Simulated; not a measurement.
For α-quartz-type GeO₂ (metastable phase), PBEsol (plane waves, PAW) gives:

lattice constant a: 4.990 Å
c axis length: 5.692 Å
cohesive energy: 5.30 eV/atom
band gap at the measured cell (atoms relaxed with PBEsol): 3.36 eV

Task: What does PBE0 (plane waves, PAW) give for the same quantities?

Result: 
- lattice constant a: 5.060 Å (increases by 1.4 %)
- lattice parameter c: 5.698 Å (goes up by 0.1 %)
- cohesive energy: 4.73 eV/atom (decreases by 0.57 eV/atom)
- band gap at the measured cell (atoms relaxed with PBEsol): 6.06 eV (increases by 2.70 eV)

For comparison: lattice constant a 4.987 Å (measured, temperature not stated, not corrected to a static lattice; as tabulated in Saito and Ono (2011), arXiv:1008.4998); lattice parameter c 5.652 Å (measured, temperature not stated, not corrected to a static lattice; as tabulated in Saito and Ono (2011), arXiv:1008.4998).

Changes are worked out from the printed values.

Unless a cell is named, each level is at its own relaxed cell (PBEsol 13.64, PBE0 14.04 Å³/atom).

Spin–orbit coupling is included only where a level's name says +SOC; with heavier elements it mostly lowers gaps and can invert bands. Density-functional gaps are differences of (generalised) Kohn–Sham levels.

The program's density-functional and Hartree–Fock values are scalar-relativistic unless marked +SOC, with PAW data made under PBE.
